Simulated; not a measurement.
## SbSI (Pnma, No. 62, 12 atoms in the cell; start mp-1095595)

The numbers are results of r²SCAN+rVV10 (PAW), not measurements.

Settings: plane-wave cutoff 560 eV, 4×4×8 k mesh (along the axes of the cell as run), Fermi–Dirac smearing 0.01 eV, scalar-relativistic PAW data made under PBE.

Cell (relaxed at this level):

Space group Pnma (No. 62); a = 8.629 Å, b = 4.088 Å, c = 10.234 Å, α = β = γ = 90.00°

```json
[
 {"atom": "Sb", "site": "4c", "symmetry": ".m.", "x": "0.1175", "y": "0.2500", "z": "0.8761"},
 {"atom": "S", "site": "4c", "symmetry": ".m.", "x": "0.1542", "y": "0.7500", "z": "0.0450"},
 {"atom": "I", "site": "4c", "symmetry": ".m.", "x": "0.0091", "y": "0.2500", "z": "0.3269"}
]
```

* **band gap**: 1.90 eV (on the SCF k mesh)
* **direct gap at Γ**: 2.39 eV

Note: the relaxation could not lower the start's symmetry, so the cell can be a saddle point above a distorted one.

Spin–orbit coupling is not included.

Computed values are for the static lattice.

A start named mp-… is a Materials Project structure, which need not be a measured phase.
